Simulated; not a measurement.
Levels about the gap of amorphous germanium oxide (Ge18O36) (54 atoms in a cell of 766 Å³, 4.08 g/cm³; zone centre alone, so wide bands show as single levels with stretches between that a denser mesh fills), at the geometry that PBE relaxed, where it gives 2.4 GPa on a denser mesh. The participation number counts the atoms over which a state spreads; weights are charges in smoothed Voronoi cells. The levels come from a single point, so bond lengths are those of that geometry. Method of the levels: PBE, scalar-relativistic without spin-orbit coupling. Sampling: the zone centre alone; Fermi-Dirac width 0.02 eV; no spin polarisation. At PBE the levels at the filled edge of the gap are localised (band-tail or defect states).

A CHGNet melt-quench gave the starting glass, which DFT then relaxed. O atoms were pushed apart under 1.9 Å during the dynamics, to hinder bonds among them. The hot cell started wider than the set density and was brought back towards it in steps. It is the lowest in DFT energy of 2 quenches. It is a model cell: composition and starting density were chosen by hand, and all elements were melted together. No dispersion term was used. Its density started from a set value of 4.08 and ended at 4.08 g/cm³. The quench (nominally 84 K/ps over its main leg) was far faster than any real one, so the model tends to hold more defects than a real film. Values belong to this one cell and scatter from quench to quench. The volume was held where the preparation left it and the shape relaxed, at a PBE pressure of 2.4 GPa. Stress components on the final sampling reach 2.4 GPa.

```json
[
 {"E - E(highest filled), eV": "-0.34", "filling": "filled", "participation number": "21.8", "largest on": "O, 2 neighbours", "weight O": "0.96", "weight Ge": "0.04"},
 {"E - E(highest filled), eV": "-0.33", "filling": "filled", "participation number": "18.6", "largest on": "O, 2 neighbours", "weight O": "0.96", "weight Ge": "0.04"},
 {"E - E(highest filled), eV": "-0.27", "filling": "filled", "participation number": "17.3", "largest on": "O, 2 neighbours", "weight O": "0.97", "weight Ge": "0.03"},
 {"E - E(highest filled), eV": "-0.24", "filling": "filled", "participation number": "12.3", "largest on": "O, 2 neighbours", "weight O": "0.96", "weight Ge": "0.04"},
 {"E - E(highest filled), eV": "-0.13", "filling": "filled", "participation number": "13.0", "largest on": "O, 2 neighbours", "weight O": "0.96", "weight Ge": "0.04"},
 {"E - E(highest filled), eV": "-0.07", "filling": "filled", "participation number": "6.0", "largest on": "O, 2 neighbours", "weight O": "0.96", "weight Ge": "0.04"},
 {"E - E(highest filled), eV": "0.00", "filling": "filled", "participation number": "5.2", "largest on": "O, 2 neighbours", "weight O": "0.96", "weight Ge": "0.04"},
 {"E - E(highest filled), eV": "2.75", "filling": "empty", "participation number": "51.1", "largest on": "Ge, 4 neighbours", "weight O": "0.64", "weight Ge": "0.36"},
 {"E - E(highest filled), eV": "4.53", "filling": "empty", "participation number": "35.8", "largest on": "Ge, 4 neighbours", "weight O": "0.57", "weight Ge": "0.43"},
 {"E - E(highest filled), eV": "4.56", "filling": "empty", "participation number": "41.6", "largest on": "Ge, 4 neighbours", "weight O": "0.60", "weight Ge": "0.40"},
 {"E - E(highest filled), eV": "4.78", "filling": "empty", "participation number": "26.6", "largest on": "Ge, 4 neighbours", "weight O": "0.57", "weight Ge": "0.43"},
 {"E - E(highest filled), eV": "4.91", "filling": "empty", "participation number": "23.9", "largest on": "Ge, 4 neighbours", "weight O": "0.59", "weight Ge": "0.41"},
 {"E - E(highest filled), eV": "5.17", "filling": "empty", "participation number": "25.2", "largest on": "Ge, 4 neighbours", "weight O": "0.59", "weight Ge": "0.41"},
 {"E - E(highest filled), eV": "5.36", "filling": "empty", "participation number": "28.0", "largest on": "Ge, 4 neighbours", "weight O": "0.59", "weight Ge": "0.41"}
]
```

Most localised among these is the filled level at +0.00 eV, on a O atom, which has 2 neighbours (Ge 1.77 Å, Ge 1.77 Å).
